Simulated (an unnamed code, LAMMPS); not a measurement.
**Si regrown from the melt on a (001) crystal: 5 cubic cells held as crystal and 5 melted, 1280 atoms**

Cell 21.88 × 21.88 × 54.70 Å, Si1280, 1280 atoms. Prepared with modified Tersoff potential of Kumagai et al. (Si.tersoff.mod) (LAMMPS): the crystal held while the rest melts and cools at 10 K/ps, then all annealed 20 ps at 900 K and minimised. The melted half did not stay amorphous: it crystallised almost wholly and kept only a few defects.

That structure was relaxed on with PBE, support functions at accuracy medium on the grid of 420 eV (unnamed code). Basis: localised support functions (accuracy medium) on a full density matrix. k-points: zone centre alone; occupations: Fermi-Dirac, 0.030 eV; spin polarisation not allowed. No spin-orbit coupling.

Problem. What does DFT change in the classical structure?

Solution. The energy falls by 0.2 meV an atom over 4 steps; atoms move by 0.013 Å root mean square, 0.10 Å at most.
```tsv
quantity	classical minimum	after DFT steps
4-fold atoms (%)	99.1	99.1
5-fold atoms (%)	0.8	0.8
6-fold atoms (%)	0.1	0.1
10-fold atoms (%)	0.1	0.1
spread of bond angles (°)	3.6	3.6
energy over the crystal(s), each by its own level (eV/atom)	0.005	0.005
```
